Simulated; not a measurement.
# Ti on the 1x1 (100) surface of rock-salt MgO (cut with top plane Mg + O), one in a 2x2 cell, started at the site 'top O'

Method: PBE (plane waves to 420 eV, PAW).

Slab: 33 atoms, 6.4 Å thick at the start under the adsorbate (thin: gaps and levels are the slab's own); k 3x3x1, smearing 0.01 eV, dipole-corrected; 16 atoms held, the rest relaxed; start symmetry kept, larger cells not searched; spin-polarised, started from 2 μB on Ti and ending with about 2.0 μB a cell; higher-spin starts were not tried in this run, and such a state may lie lower and bind more strongly; orders that need a larger cell were not tried, no spin-orbit, no U, no dispersion correction. At the end it sits on top of one O, its only close neighbour, with four Mg farther off at 3.03 Å. In PBE this state lies 0.03 eV over the lowest of the starts that converged ('bridge Mg-O (span 2.1 Å)').

```yaml
adsorption energy against an atom of hcp Ti: 3.78 eV
change_of_the_step_from_the_bottom_to_the_top_vacuum_level_against_the_clean_slab: 1.02 eV
energy_released_by_relaxation: 0.58 eV
height of the binding atom over the mean of the host atoms within 0.3 Å of the top one: 2.052 Å
magnetic_moment_of_the_cell: 2.00 μB
nearest_host_atoms_of_the_binding_atom: O at 1.86 Å, Mg at 3.03 Å, Mg at 3.03 Å
largest_move_of_a_host_atom: 0.23 Å
cost: very roughly 10 core-minutes
```

A negative adsorption energy means that the adsorbate is more stable on the surface than in its reference.
